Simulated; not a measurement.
## WO3, response to strain

Consider WO3 (space group P4/nmm, No. 129).

```
WO3
1.0
    5.34285     0.00000     0.00000
    0.00000     5.34285     0.00000
    0.00000     0.00000     4.01529
W O
2 6
Direct
  0.50000   0.00000   0.93130
  0.00000   0.50000   0.06870
  0.50000   0.00000   0.49507
  0.00000   0.50000   0.50493
  0.25000   0.25000   0.00000
  0.25000   0.75000   0.00000
  0.75000   0.75000   0.00000
  0.75000   0.25000   0.00000
```

Cartesian axes are those of the cell as printed.

Strains are applied to the cell and any free atomic positions relax; under stress the whole cell relaxes.

Levels (PAW): PBE (420 eV, no spin-orbit coupling); PBEsol (420 eV, no spin-orbit coupling).

The base cell above is that of PBE; each level relaxes its own structures.

Notes on the quantities. energy relative to the base: free energy F.

```json
[
 {"case": "isotropic strain −2.67 %", "energy relative to the base, PBE": "+51 meV/atom", "energy relative to the base, PBEsol": "+57 meV/atom"},
 {"case": "isotropic strain −0.70 %", "energy relative to the base, PBE": "+3.3 meV/atom", "energy relative to the base, PBEsol": "+3.7 meV/atom"},
 {"case": "isotropic strain +1.72 %", "energy relative to the base, PBE": "+18 meV/atom", "energy relative to the base, PBEsol": "+20 meV/atom"},
 {"case": "uniaxial strain ε_yy = −1.82 %", "energy relative to the base, PBE": "+4.9 meV/atom", "energy relative to the base, PBEsol": "+5.0 meV/atom"},
 {"case": "uniaxial strain ε_zz = +1.31 %", "energy relative to the base, PBE": "+0.9 meV/atom", "energy relative to the base, PBEsol": "+1.4 meV/atom"},
 {"case": "uniaxial stress, 0.5 GPa tension along x", "energy relative to the base, PBE": "+0.1 meV/atom", "energy relative to the base, PBEsol": "+0.1 meV/atom"},
 {"case": "uniaxial stress, 1 GPa tension along x", "energy relative to the base, PBE": "+0.2 meV/atom", "energy relative to the base, PBEsol": "+0.2 meV/atom"}
]
```

The two levels differ by at most about 5.6 meV/atom. They put the cases in the same order.

Stability under load was not tested beyond the relaxation.
